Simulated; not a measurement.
Electronic density of states of amorphous In9Ga9Zn9O37Li2, density 5.79 g/cm³, on a 2×2×2 Γ-centred mesh with a Gaussian width of 0.1 eV; energies count from the Fermi level, whose place inside the gap is arbitrary. Cell and mesh are small, so fine structure isn't converged. These are PBE, scalar-relativistic without spin-orbit coupling (plane waves to 420 eV, PAW) values and carry that method's errors. Sampling: a 2×2×2 Γ-centred mesh; Fermi-Dirac width 0.02 eV; no spin polarisation.

A CHGNet melt-quench gave the starting glass, which DFT then relaxed. O atoms were pushed apart under 1.9 Å during the dynamics, to hinder bonds among them. The hot cell started wider than the set density and was brought back towards it in steps. It is the lowest in DFT energy of 2 quenches. It is a model cell: composition and starting density were chosen by hand, and all elements were melted together. No dispersion term was used. Its density started from a set value of 5.79 and ended at 5.79 g/cm³. The quench (nominally 260 K/ps over its main leg) was far faster than any real one, so the model tends to hold more defects than a real film. Values belong to this one cell and scatter from quench to quench. The volume was held where the preparation left it and the shape relaxed, at a PBE pressure of 0.9 GPa. Stress components on the final sampling reach 1.0 GPa.

(E - EF (eV), states/(eV atom)): (-12.00, 0.01); (-11.90, 0.00); (-11.80, 0.00); (-11.70, 0.00); (-11.60, 0.00); (-11.50, 0.00); (-11.40, 0.00); (-11.30, 0.00); (-11.20, 0.00); (-11.10, 0.00); (-11.00, 0.00); (-10.90, 0.00); (-10.80, 0.00); (-10.70, 0.00); (-10.60, 0.00); (-10.50, 0.00); (-10.40, 0.00); (-10.30, 0.00); (-10.20, 0.00); (-10.10, 0.00); (-10.00, 0.00); (-9.90, 0.00); (-9.80, 0.00); (-9.70, 0.00); (-9.60, 0.00); (-9.50, 0.00); (-9.40, 0.00); (-9.30, 0.00); (-9.20, 0.00); (-9.10, 0.00); (-9.00, 0.00); (-8.90, 0.00); (-8.80, 0.00); (-8.70, 0.00); (-8.60, 0.00); (-8.50, 0.00); (-8.40, 0.00); (-8.30, 0.00); (-8.20, 0.00); (-8.10, 0.00); (-8.00, 0.00); (-7.90, 0.00); (-7.80, 0.00); (-7.70, 0.00); (-7.60, 0.00); (-7.50, 0.00); (-7.40, 0.00); (-7.30, 0.00); (-7.20, 0.04); (-7.10, 0.16); (-7.00, 0.25); (-6.90, 0.25); (-6.80, 0.31); (-6.70, 0.36); (-6.60, 0.37); (-6.50, 0.35); (-6.40, 0.40); (-6.30, 0.47); (-6.20, 0.58); (-6.10, 0.68); (-6.00, 0.72); (-5.90, 0.83); (-5.80, 0.90); (-5.70, 0.91); (-5.60, 1.01); (-5.50, 1.07); (-5.40, 1.14); (-5.30, 1.07); (-5.20, 1.06); (-5.10, 1.15); (-5.00, 1.15); (-4.90, 1.07); (-4.80, 0.99); (-4.70, 0.84); (-4.60, 0.71); (-4.50, 0.64); (-4.40, 0.65); (-4.30, 0.68); (-4.20, 0.65); (-4.10, 0.62); (-4.00, 0.58); (-3.90, 0.59); (-3.80, 0.56); (-3.70, 0.59); (-3.60, 0.58); (-3.50, 0.57); (-3.40, 0.59); (-3.30, 0.59); (-3.20, 0.62); (-3.10, 0.63); (-3.00, 0.64); (-2.90, 0.66); (-2.80, 0.71); (-2.70, 0.75); (-2.60, 0.74); (-2.50, 0.70); (-2.40, 0.72); (-2.30, 0.71); (-2.20, 0.70); (-2.10, 0.76); (-2.00, 0.80); (-1.90, 0.81); (-1.80, 0.87); (-1.70, 0.90); (-1.60, 0.89); (-1.50, 0.89); (-1.40, 0.95); (-1.30, 0.96); (-1.20, 0.92); (-1.10, 0.93); (-1.00, 0.84); (-0.90, 0.65); (-0.80, 0.53); (-0.70, 0.43); (-0.60, 0.38); (-0.50, 0.34); (-0.40, 0.12); (-0.30, 0.01); (-0.20, 0.00); (-0.10, 0.00); (0.00, 0.00); (0.10, 0.00); (0.20, 0.00); (0.30, 0.00); (0.40, 0.02); (0.50, 0.01); (0.60, 0.00); (0.70, 0.00); (0.80, 0.00); (0.90, 0.00); (1.00, 0.00); (1.10, 0.00); (1.20, 0.00); (1.30, 0.00); (1.40, 0.00); (1.50, 0.02); (1.60, 0.07); (1.70, 0.06); (1.80, 0.04); (1.90, 0.02); (2.00, 0.01); (2.10, 0.05); (2.20, 0.08); (2.30, 0.09); (2.40, 0.07); (2.50, 0.06); (2.60, 0.07); (2.70, 0.09); (2.80, 0.05); (2.90, 0.03); (3.00, 0.06); (3.10, 0.08); (3.20, 0.08); (3.30, 0.11); (3.40, 0.15); (3.50, 0.15); (3.60, 0.14); (3.70, 0.18); (3.80, 0.20); (3.90, 0.18); (4.00, 0.14); (4.10, 0.16); (4.20, 0.24); (4.30, 0.25); (4.40, 0.26); (4.50, 0.28); (4.60, 0.26); (4.70, 0.24); (4.80, 0.25); (4.90, 0.26); (5.00, 0.26); (5.10, 0.27); (5.20, 0.30); (5.30, 0.34); (5.40, 0.34); (5.50, 0.32); (5.60, 0.33); (5.70, 0.35); (5.80, 0.30); (5.90, 0.26); (6.00, 0.28); (6.10, 0.30); (6.20, 0.29); (6.30, 0.26); (6.40, 0.27); (6.50, 0.26); (6.60, 0.29); (6.70, 0.29); (6.80, 0.33); (6.90, 0.34); (7.00, 0.33); (7.10, 0.28); (7.20, 0.24); (7.30, 0.34); (7.40, 0.36); (7.50, 0.33); (7.60, 0.33); (7.70, 0.32)

The gap on this mesh is 0.87 eV; the broadening fills part of it in the curve. The small peak near 0.4 eV is the bottom of the conduction band at Γ, not a separate defect level: the band rises steeply away from Γ, and the empty stretch above the peak comes from the coarse mesh.
